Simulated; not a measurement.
An input (PBEsol, no SOC):

Input:
```yaml
crystal:
  lattice:
    - [7.9878883411, 0, 0]
    - [0, 7.9878883411, 0]
    - [3.9939441706, -3.9939441706, 3.3257108808]
  atoms:
    - { symbol: Tl, position: [0.5, 0, 0] }
    - { symbol: Tl, position: [0, 0.5, 0] }
    - { symbol: Si, position: [0, 0, 0] }
    - { symbol: Hg, position: [0.5, 0.5, 1] }
    - { symbol: Se, position: [0.3720768701, 0.957173657, 0.5850967869] }
    - { symbol: Se, position: [0.957173657, 0.042826343, 0.4149032131] }
    - { symbol: Se, position: [0.042826343, 0.6279231299, 0.5850967869] }
    - { symbol: Se, position: [0.6279231299, 0.3720768701, 0.4149032131] }
basis: { ecutwfc: 420, ecutrho_ratio: 4, xc_grid: 2, fft_grid_basis: typed }
kpoints: { mp_grid: { grid: [7, 7, 7] } }
hamiltonian:
  xc: pbesol
  dispersion: none
  pseudopotentials: { kind: paw }
scf: { occupations: { method: fermi_dirac, width: 0.05 } }
relax: { f_tol: 0.005, max_steps: 50, cell: { stress_tol: 0.01, fix: [a, b, gamma] } }
output: { forces: true, stress: true }
checkpoint: { write: state.ck, write_every: 1000 }
```

Question: Which symmetry and how many k-points will the program report, and about how many plane waves at Γ?

Answer: Space group I-42m (ITA 121) with 8 operations, k-points 40 of 343, and 4103 plane waves at Γ.

Question: And the final pressure?

Answer: -0.32 GPa (compression positive).

The cells carry an imposed strain or load. Whether these cells are dynamically stable was not tested. The cell was made from Tl2HgSiSe4 (space group I-42m, No. 121; a cell from a computed database, its experimental status unchecked) by this change: biaxial strain +0.86 %, plane normal [001], relaxed out of plane.
